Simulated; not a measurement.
Starting geometry of a relaxation of a model of amorphous In15Ga15Zn15O60, as a machine-learned potential (CHGNet) left it. It is a model cell: composition and starting density were chosen by hand, and all elements were melted together.

```yaml
crystal:
  lattice:
    - [11.14320, 0.00000, 0.00000]
    - [0.00000, 11.14320, 0.00000]
    - [0.00000, 0.00000, 11.14320]
  atoms:
    - { symbol: In, position: [0.12321, 0.33857, 0.47840] }
    - { symbol: In, position: [0.22556, 0.69198, 0.81919] }
    - { symbol: In, position: [0.37644, 0.12161, 0.49604] }
    - { symbol: In, position: [0.01114, 0.86999, 0.94866] }
    - { symbol: In, position: [0.55542, 0.99382, 0.06068] }
    - { symbol: In, position: [0.01762, 0.85880, 0.64766] }
    - { symbol: In, position: [0.52668, 0.70266, 0.26683] }
    - { symbol: In, position: [0.90721, 0.31216, 0.03118] }
    - { symbol: In, position: [0.28936, 0.78260, 0.08654] }
    - { symbol: In, position: [0.32312, 0.25054, 0.22228] }
    - { symbol: In, position: [0.21843, 0.55720, 0.25851] }
    - { symbol: In, position: [0.78542, 0.05622, 0.86283] }
    - { symbol: In, position: [0.49074, 0.05684, 0.78515] }
    - { symbol: In, position: [0.00661, 0.79171, 0.23672] }
    - { symbol: In, position: [0.49197, 0.62857, 0.71888] }
    - { symbol: Ga, position: [0.69413, 0.49491, 0.18901] }
    - { symbol: Ga, position: [0.74044, 0.75034, 0.02174] }
    - { symbol: Ga, position: [0.75156, 0.78799, 0.74995] }
    - { symbol: Ga, position: [0.08474, 0.14361, 0.69173] }
    - { symbol: Ga, position: [0.69871, 0.11403, 0.56661] }
    - { symbol: Ga, position: [0.58634, 0.35004, 0.70511] }
    - { symbol: Ga, position: [0.92865, 0.56167, 0.36264] }
    - { symbol: Ga, position: [0.86865, 0.28480, 0.72913] }
    - { symbol: Ga, position: [0.19332, 0.59648, 0.56870] }
    - { symbol: Ga, position: [0.75547, 0.50208, 0.87701] }
    - { symbol: Ga, position: [0.85189, 0.28950, 0.32738] }
    - { symbol: Ga, position: [0.85951, 0.04333, 0.15819] }
    - { symbol: Ga, position: [0.21130, 0.28208, 0.95850] }
    - { symbol: Ga, position: [0.30500, 0.31981, 0.69206] }
    - { symbol: Ga, position: [0.25784, 0.78261, 0.42208] }
    - { symbol: Zn, position: [0.92403, 0.56712, 0.62783] }
    - { symbol: Zn, position: [0.58080, 0.24345, 0.27721] }
    - { symbol: Zn, position: [0.07790, 0.43745, 0.79769] }
    - { symbol: Zn, position: [0.55795, 0.29611, 0.99001] }
    - { symbol: Zn, position: [0.97230, 0.06028, 0.43944] }
    - { symbol: Zn, position: [0.39873, 0.98097, 0.27750] }
    - { symbol: Zn, position: [0.68468, 0.96253, 0.36153] }
    - { symbol: Zn, position: [0.41151, 0.45442, 0.45137] }
    - { symbol: Zn, position: [0.99834, 0.57909, 0.04371] }
    - { symbol: Zn, position: [0.38951, 0.50738, 0.00344] }
    - { symbol: Zn, position: [0.75917, 0.72187, 0.47803] }
    - { symbol: Zn, position: [0.24070, 0.00291, 0.90352] }
    - { symbol: Zn, position: [0.14173, 0.05230, 0.18820] }
    - { symbol: Zn, position: [0.51428, 0.88525, 0.54915] }
    - { symbol: Zn, position: [0.67001, 0.44443, 0.46226] }
    - { symbol: O, position: [0.87104, 0.20975, 0.18031] }
    - { symbol: O, position: [0.91750, 0.03072, 0.00438] }
    - { symbol: O, position: [0.54186, 0.47672, 0.59985] }
    - { symbol: O, position: [0.30836, 0.61214, 0.41777] }
    - { symbol: O, position: [0.13203, 0.75823, 0.52437] }
    - { symbol: O, position: [0.84193, 0.44855, 0.26785] }
    - { symbol: O, position: [0.39052, 0.87207, 0.41700] }
    - { symbol: O, position: [0.03436, 0.31443, 0.67010] }
    - { symbol: O, position: [0.25425, 0.39097, 0.83078] }
    - { symbol: O, position: [0.16707, 0.93048, 0.05533] }
    - { symbol: O, position: [0.88472, 0.72421, 0.35257] }
    - { symbol: O, position: [0.90755, 0.75701, 0.06510] }
    - { symbol: O, position: [0.86236, 0.74227, 0.62522] }
    - { symbol: O, position: [0.40165, 0.63555, 0.89030] }
    - { symbol: O, position: [0.98831, 0.98613, 0.25946] }
    - { symbol: O, position: [0.60292, 0.77234, 0.67033] }
    - { symbol: O, position: [0.07756, 0.01791, 0.57296] }
    - { symbol: O, position: [0.73089, 0.66813, 0.86979] }
    - { symbol: O, position: [0.68288, 0.89200, 0.95838] }
    - { symbol: O, position: [0.40622, 0.95904, 0.92813] }
    - { symbol: O, position: [0.17794, 0.15203, 0.84008] }
    - { symbol: O, position: [0.83443, 0.49309, 0.02559] }
    - { symbol: O, position: [0.32306, 0.67768, 0.65767] }
    - { symbol: O, position: [0.60497, 0.42565, 0.85463] }
    - { symbol: O, position: [0.22844, 0.20554, 0.59055] }
    - { symbol: O, position: [0.45401, 0.85284, 0.16369] }
    - { symbol: O, position: [0.26457, 0.08662, 0.32389] }
    - { symbol: O, position: [0.86340, 0.45843, 0.75825] }
    - { symbol: O, position: [0.43196, 0.28582, 0.38693] }
    - { symbol: O, position: [0.66659, 0.02817, 0.71136] }
    - { symbol: O, position: [0.80520, 0.54613, 0.49432] }
    - { symbol: O, position: [0.98304, 0.23463, 0.40926] }
    - { symbol: O, position: [0.80590, 0.02630, 0.47380] }
    - { symbol: O, position: [0.14238, 0.68358, 0.99035] }
    - { symbol: O, position: [0.91758, 0.12214, 0.72795] }
    - { symbol: O, position: [0.20756, 0.37820, 0.30742] }
    - { symbol: O, position: [0.70306, 0.27717, 0.39794] }
    - { symbol: O, position: [0.59339, 0.13454, 0.93271] }
    - { symbol: O, position: [0.06834, 0.39455, 0.97586] }
    - { symbol: O, position: [0.36768, 0.61444, 0.15152] }
    - { symbol: O, position: [0.18797, 0.19542, 0.09906] }
    - { symbol: O, position: [0.62198, 0.80007, 0.40625] }
    - { symbol: O, position: [0.88031, 0.88414, 0.80327] }
    - { symbol: O, position: [0.27235, 0.43702, 0.57190] }
    - { symbol: O, position: [0.03793, 0.58942, 0.21922] }
    - { symbol: O, position: [0.05009, 0.51910, 0.47848] }
    - { symbol: O, position: [0.70904, 0.99031, 0.19363] }
    - { symbol: O, position: [0.09173, 0.59232, 0.71543] }
    - { symbol: O, position: [0.37431, 0.34018, 0.03817] }
    - { symbol: O, position: [0.58035, 0.52721, 0.32631] }
    - { symbol: O, position: [0.56652, 0.06214, 0.46814] }
    - { symbol: O, position: [0.19523, 0.78030, 0.26165] }
    - { symbol: O, position: [0.13986, 0.86754, 0.80344] }
    - { symbol: O, position: [0.66263, 0.65435, 0.13444] }
    - { symbol: O, position: [0.71905, 0.27161, 0.63871] }
    - { symbol: O, position: [0.63181, 0.35150, 0.13735] }
    - { symbol: O, position: [0.39642, 0.99327, 0.63724] }
    - { symbol: O, position: [0.80700, 0.25597, 0.88893] }
    - { symbol: O, position: [0.47944, 0.12201, 0.19195] }
    - { symbol: O, position: [0.45604, 0.24707, 0.70991] }
```

All values below come from PBE, scalar-relativistic without spin-orbit coupling (plane waves to 420 eV, PAW). Sampling: the zone centre alone; Fermi-Dirac width 0.02 eV; no spin polarisation. The cell may change its volume and shape.

Bonds are counted up to In-In 3.12 Å, In-Ga 2.90 Å, In-Zn 2.90 Å, In-O 2.78 Å, Ga-Ga 2.68 Å, Ga-Zn 2.68 Å, Ga-O 2.48 Å, Zn-Zn 2.68 Å, Zn-O 2.54 Å, O-O 1.58 Å. Two cations that share two anions don't count as bonded, nor two that share one unless they lie closer than In-In 3.04 Å, In-Ga 2.82 Å, In-Zn 2.82 Å, Ga-Ga 2.61 Å, Ga-Zn 2.61 Å, Zn-Zn 2.61 Å.

Q: What does the relaxation do?

A: The energy falls by 10 meV/atom in 19 steps, and the largest force component goes from 0.28 to 0.013 eV/Å. The calculation finished and met its thresholds. The volume changes by -1.1 %, to 1369.1 Å³ (the energy change holds a step of up to some meV/atom where a fresh plane-wave basis is taken at the new cell). Stress components of up to 0.0 GPa stay. Mean coordination at one set of cut-offs (metal atoms count anions alone where O, N, F or Cl are present): In 5.27 to 5.53, Ga 4.47 to 4.53, Zn 4.27 to 4.13, O 3.50 to 3.55.

Q: Which 12 atoms move most, and how (Å, apart from the cell's own change and a common shift)?

A: 
```
atom     dx     dy     dz
----  -----  -----  -----
O86   -0.63   0.30  -0.25
O52   -0.29   0.63   0.13
O72   -0.30   0.11  -0.55
O49    0.07   0.53  -0.09
O95   -0.39  -0.12   0.33
In8    0.45  -0.22   0.05
Zn38  -0.05  -0.30  -0.36
O91    0.29   0.10  -0.35
Zn43  -0.24   0.09  -0.38
Ga30  -0.20   0.40  -0.05
O81    0.41   0.16   0.03
Ga20   0.24  -0.27   0.19
```
